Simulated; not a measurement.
ZnO-ML (1×1) on TiS2 (1×1), started at antiparallel, shifted by (2/3,1/3) (TiS2 octahedral (1T); facing Zn atop S, held by symmetry; ZnO-ML a predicted or substrate-bound sheet, here free; layers strained to one cell)

Methods: PBE+D3(BJ) (plane waves to 420 eV, PAW); PBE (plane waves to 420 eV, PAW); r2SCAN (plane waves to 500 eV, PAW). Geometries and values that name no level are of the first. Scalar-relativistic, without spin–orbit coupling; the runs are not spin-polarised. Its k-point mesh 15×15×1, Fermi–Dirac width 0.05 eV. A dipole correction is on.

The gap between facing atomic planes is 2.78 Å and the step of the vacuum level across the stack (top less bottom) comes out as +0.19 eV. The in-plane strain of ZnO-ML against the same sheet relaxed alone is +3.1 %. The interaction energy of the frozen layers comes out as -29.4 meV/Å² and the interaction energy without the D3 term at this geometry is -2.8 meV/Å². The interaction energy at r2SCAN, without a dispersion term, at this geometry is -15.0 meV/Å², the spacing and interaction energy when relaxed at plain PBE (a flat surface, so the spacing is loose) is 3.1 Å and -3.8 meV/Å² and the work functions of the lower and upper faces is 5.71 and 5.90 eV. The electron and hole barriers of ZnO-ML, by shifting the isolated sheet's edges rigidly with the potential inside it is 1.65 and -0.04 eV and the work function of the TiS2 layer alone, without ZnO-ML, is 5.79 eV. The electron barrier by the Schottky–Mott rule, from the layers frozen as in the stack is 2.18 eV.

```xyz
5
Lattice="3.3720 0.0000 0.0000 -1.6860 2.9202 0.0000 0.0000 0.0000 24.2100" Properties=species:S:1:pos:R:3 pbc="T T T"
S      1.6860     0.9734     9.2111
Ti     0.0000     0.0000    10.6342
S      0.0000     1.9468    12.0689
Zn     0.0000     1.9468    14.8501
O      0.0000     0.0000    14.9458
```
